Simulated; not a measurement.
Given:

```
SrTe
1.0
    0.00000     3.72417     3.69028
    3.72417     0.00000     3.69028
    3.72417     3.72417     0.00000
Te Sr
1 1
Direct
  0.75000   0.75000   0.75000
  0.00000   0.00000   0.00000
```

This is a hypothetical zinc-blende-type form of SrTe, slightly compressed along z; the real compound has the rock-salt structure. No spin polarisation.

Calculations: unnamed code, r2SCAN, PAW, cutoff 500 eV, scalar-relativistic without spin-orbit coupling. Settings: 8×8×8 k-points, 0.05 eV Fermi–Dirac smearing.

**Question.** Predict the gap character, band gap, space group and smallest direct gap.

**Answer.** 
```json
{
  "gap_character": "indirect, X → Γ",
  "band_gap": "3.24 eV",
  "space_group": "I-4m2 (No. 119)",
  "smallest_direct_gap": "3.38 eV"
}
```

With Te present, leaving out spin-orbit coupling can shift gaps and masses markedly. Semilocal Kohn–Sham gaps tend to fall short of experiment. Relaxations keep the symmetry of their start, so a distortion to a lower symmetry or another phase is not found.
